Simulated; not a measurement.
Start of a relaxation of (InP)4/(ZnSe)2 wurtzite (10-10) superlattice on ZnSe (InP and ZnSe held in this type, which need not be the stable form):

```xyz
24
Lattice="4.0478 0.0000 0.0000 0.0000 6.6466 0.0000 0.0000 0.0000 21.9237" Properties=species:S:1:pos:R:3 pbc="T T T"
In     0.0000     0.0000     0.0000
P      0.0000     2.4991     0.0000
In     2.0239     3.3233     1.2428
P      2.0239     5.8225     1.2428
In     2.0239     0.0000     3.7283
P      2.0239     2.4991     3.7283
In     0.0000     3.3233     4.9711
P      0.0000     5.8225     4.9711
In     0.0000     0.0000     7.4567
P      0.0000     2.4991     7.4567
In     2.0239     3.3233     8.6995
P      2.0239     5.8225     8.6995
In     2.0239     0.0000    11.1850
P      2.0239     2.4991    11.1850
In     0.0000     3.3233    12.4278
P      0.0000     5.8225    12.4278
Zn     0.0000     0.0000    14.8390
Se     0.0000     2.4991    14.8390
Zn     2.0239     3.3233    16.0074
Se     2.0239     5.8225    16.0074
Zn     2.0239     0.0000    18.3441
Se     2.0239     2.4991    18.3441
Zn     0.0000     3.3233    19.5125
Se     0.0000     5.8225    19.5125
```

These are PBE (plane waves to 420 eV, PAW) values and carry that method's errors. Scalar-relativistic, without spin–orbit coupling. Its k-point mesh 6×4×1, Fermi–Dirac width 0.01 eV.

Held fixed: cell quantities a, b, angles; free forces relaxed under 0.02 eV/Å.

**Question.** What does it relax into, and how much energy is released?

**Answer.** The energy falls by 0.487 eV, and the end has space group Pmc2_1, which the start had and the run cannot lower.

```xyz
24
Lattice="4.0478 0.0000 0.0000 0.0000 6.6466 0.0000 0.0000 0.0000 22.0123" Properties=species:S:1:pos:R:3 pbc="T T T"
In     0.0000     0.0545     0.0813
P      0.0000     2.5609    -0.1212
In     2.0239     3.2873     1.2136
P      2.0239     5.8252     1.3228
In     2.0239    -0.0102     3.7619
P      2.0239     2.5181     3.6630
In     0.0000     3.3073     4.9726
P      0.0000     5.8373     5.0661
In     0.0000    -0.0160     7.5054
P      0.0000     2.5139     7.4119
In     2.0239     3.3131     8.7161
P      2.0239     5.8414     8.8151
In     2.0239    -0.0360    11.2644
P      2.0239     2.5019    11.1552
In     0.0000     3.3779    12.3968
P      0.0000     5.8842    12.5992
Zn     0.0000    -0.0584    14.8358
Se     0.0000     2.4552    14.9319
Zn     2.0239     3.3421    16.0903
Se     2.0239     5.8155    16.0764
Zn     2.0239     0.0188    18.4000
Se     2.0239     2.4921    18.4138
Zn     0.0000     3.2649    19.6545
Se     0.0000     5.7785    19.5584
```
